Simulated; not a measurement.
Consider Rh in the fcc (Cu type) structure (space group Fm-3m, No. 225; a = 3.832 Å; relaxed with 0.1 eV smearing). Axes: x, y, z lie along the cube axes.

Calculations: PBE, no spin-orbit coupling.

For the base:

| Item | Result |
|---|---|
| Shortest interatomic distance | 2.710 Å |

One thing is altered: compressive biaxial strain of 0.50 % in the plane normal to [001], as in epitaxy on a mismatched substrate; the out-of-plane cell vector and the atoms relax.

**Question.** Estimate the effect on the energy relative to the base, out-of-plane strain and shortest interatomic distance.

**Answer.** The energy increases by 1.0 meV/atom; the out-of-plane strain amounts to +0.44 %; the shortest interatomic distance falls by 0.014 Å to 2.696 Å.

Stability against distortions was not tested. All final runs are without spin polarisation.
